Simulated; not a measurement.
We look at the energy of the reaction as written. Reaction: 2 cell B + 1/2 H2 (gas) → cell A. Negative: the products are lower in energy.

Cell A: a slab of TiC (rock salt, Fm-3m) cut along (100), 21 atoms, square cell of 4.33 Å (18.8 Å²), symmetry P4mm, 9.9 Å thick under 16 Å of vacuum, in-plane vectors held at the crystal's; planes from bottom to top: Ti2C2 × 5 | H, its two faces unlike (dipole correction applied); added, foreign or displaced atoms, above the top plane: H bound to 1 C at 1.13 Å; spin state with PBE: no moments, k-point mesh 7×7×1.
```yaml
crystal:
  lattice:
    - [4.33293, 0.00000, 0.00000]
    - [0.00000, 4.33293, 0.00000]
    - [0.00000, 0.00000, 25.73659]
  atoms:
    - { symbol: C, position: [0.00000, 0.50000, 0.30894] }
    - { symbol: Ti, position: [0.00000, 0.00000, 0.31407] }
    - { symbol: Ti, position: [0.50000, 0.50000, 0.31407] }
    - { symbol: C, position: [0.50000, 0.00000, 0.30946] }
    - { symbol: Ti, position: [0.00000, 0.50000, 0.39581] }
    - { symbol: C, position: [0.00000, 0.00000, 0.39465] }
    - { symbol: Ti, position: [0.50000, 0.00000, 0.39569] }
    - { symbol: C, position: [0.50000, 0.50000, 0.39465] }
    - { symbol: C, position: [0.00000, 0.50000, 0.47923] }
    - { symbol: Ti, position: [0.00000, 0.00000, 0.47869] }
    - { symbol: Ti, position: [0.50000, 0.50000, 0.47869] }
    - { symbol: C, position: [0.50000, 0.00000, 0.47895] }
    - { symbol: Ti, position: [0.00000, 0.50000, 0.56142] }
    - { symbol: C, position: [0.00000, 0.00000, 0.56425] }
    - { symbol: Ti, position: [0.50000, 0.00000, 0.56178] }
    - { symbol: C, position: [0.50000, 0.50000, 0.56425] }
    - { symbol: C, position: [0.00000, 0.50000, 0.65020] }
    - { symbol: Ti, position: [0.00000, 0.00000, 0.64284] }
    - { symbol: Ti, position: [0.50000, 0.50000, 0.64284] }
    - { symbol: C, position: [0.50000, 0.00000, 0.64871] }
    - { symbol: H, position: [0.00000, 0.50000, 0.69394] }
```

Cell B: a slab of TiC (rock salt, Fm-3m) cut along (100), 10 atoms, square cell of 3.06 Å (9.4 Å²), symmetry P4/mmm, 8.7 Å thick under 16 Å of vacuum, in-plane vectors held at the crystal's; planes from bottom to top: TiC × 5; all atoms within 0.5 Å of the crystal's sites, so no reconstruction; spin state with PBE: run without spin, k-point mesh 10×10×1.
```xyz
10
Lattice="3.0638 0.0000 0.0000 0.0000 3.0638 0.0000 0.0000 0.0000 24.6659" Properties=species:S:1:pos:R:3 pbc="T T T"
Ti     0.0000     0.0000     8.0765
C      1.5319     1.5319     7.9622
C      0.0000     0.0000    10.1571
Ti     1.5319     1.5319    10.1853
Ti     0.0000     0.0000    12.3329
C      1.5319     1.5319    12.3329
C      0.0000     0.0000    14.5088
Ti     1.5319     1.5319    14.4806
Ti     0.0000     0.0000    16.5894
C      1.5319     1.5319    16.7036
```

Reference: an isolated H2 molecule (singlet) in a box of 11 × 11 × 13 Å.

All numbers come from an electronic-structure code, plane waves with PAW, the program's default PAW set, cutoff 420 eV, 500 eV for r2SCAN. The structures are at rest with PBE, within the held lattices; other levels are single points on them. Neutral cells; Fermi-Dirac smearing of at most 0.05 eV in the solids, energies taken to zero width. The lattices are those relaxed with PBE, so at other levels the solids can be strained, which adds to the spread. Larger cells are relaxed from a start prepared with the learned potential CHGNet till forces fall under 0.03 eV/Å, which some starts already meet. A dispersion term (D3(BJ), or D4 for r2SCAN) was computed beside these levels and is taken off wherever the name lacks it. Nuclei at rest; no vibrational terms. Cells are local rest points, mostly with their start's symmetry. No correction for cell size. Cell A has symmetry P4mm and got no random move, so less symmetric positions, which may lie lower, weren't tried.

Problem. Predict the value from r2SCAN.

Solution. -0.37 eV, for 2 cell B + 1/2 H2 (gas) → cell A.

Problem. How does the value move with the functional?

Solution. 
| Method | value (eV) | less r2SCAN |
|---|---|---|
| PBE | -0.35 | 0.02 |

The levels span only 0.02 eV, too little to tell them apart.
